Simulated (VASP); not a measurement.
Lattice constant a of zinc-blende II-VI compounds: measurement against PBE-D3(BJ)

Computed values from VASP (plane waves, PAW); cells keep the symmetry of their structure type. Static lattice, each level at its own minimum.

Here x stands for PBE-D3(BJ) a and y for measured a.

| solid | PBE-D3(BJ) a (Å) | measured a (Å) | cut-off (eV) | basis of the measured value |
|---|---|---|---|---|
| BeSe | 5.113 | 5.139 | 520 | unstated, as measured |
| ZnS | 5.380 | 5.410 | 520 | room temperature, as measured |
| BeTe | 5.586 | 5.626 | 520 | unstated, as measured |
| HgS | 5.926 | 5.841 | 520 | 295 K, as measured |
| CdSe | 6.124 | 6.077 | 520 | room temperature, as measured |
| HgSe | 6.184 | 6.085 | 520 | 293 K, as measured |
| HgTe | 6.551 | ? | 520 | room temperature, as measured |

The 6 complete rows are fitted with a straight line, y against x. With u = x - 5.7, the rows have u = -0.5870, -0.3200, -0.1140, 0.2260, 0.4240, 0.4840. Means: u 0.018833, y 5.6963. About the means, the sum of products is 0.80901 and the sum of squares of u is 0.92294; the slope is their ratio. Least squares gives y = 5.6798 + 0.8766·u. Residuals (row less fit): -0.0262, 0.0107, 0.0461, -0.0369, 0.0255, -0.0191; standard error 0.0364 (degrees of freedom: 4). The slope is 0.877 with a standard error of 0.038. Before the fit, PBE-D3(BJ) less measured has mean 0.0225, mean absolute 0.0545 and median absolute 0.0435 Å over these 6 rows.

Q: Estimate the missing y (x = 6.551); what was measured?

A: u = 0.8510, so y = 5.6798 + 0.8766 × 0.8510 = 6.4258 Å. The measured value is 6.460 Å, 0.0342 Å above the prediction (2.6 % of the range of y in the table). The row lies outside the fitted rows, so this is an extrapolation. From the scatter of the fitted rows alone, a prediction at this place has a standard error of 0.0504 Å, so the miss is 0.7 times that.

Plain PBE-D3(BJ) misses this row by 0.091 Å. These measured values aren't marked as zero-point corrected, so thermal and zero-point effects can be part of a miss beside the level's own error; see the basis column. HgS is here metacinnabar; cinnabar is the stable form. CdSe stands in this structure, whereas wurtzite is the usual form. The rows are a random draw of 7 from the 7 solids that have both values on this basis (room or unstated temperature), of 7 computed in this series. Not drawn: V to Ni and open 4f shells, rows kept for tests, unfit runs, cells that left their space group, values derived or compiled from fits, values whose temperature is given only as extrapolated, encyclopaedia, home-page and unnamed sources, sources from 2025 on, soft halide and hydride lattices. Measured values as quoted by these papers, many of them computational: BeSe Fabio Bernardini et al., Physical review. B, Condensed matter (2000), arXiv:cond-mat/0007180; ZnS Martin Albrecht et al., Physical review. B, Condensed matter (1997), arXiv:cond-mat/9706128; BeTe Fabio Bernardini et al., Physical review. B, Condensed matter (2000), arXiv:cond-mat/0007180; HgS Cardona et al., (2009), arXiv:0908.2634; CdSe arXiv:1206.3780; HgSe Cardona et al., (2009), arXiv:0908.2634; HgTe R. J. Cava et al., Journal of Materials Chemistry C (2013), arXiv:1302.1059.
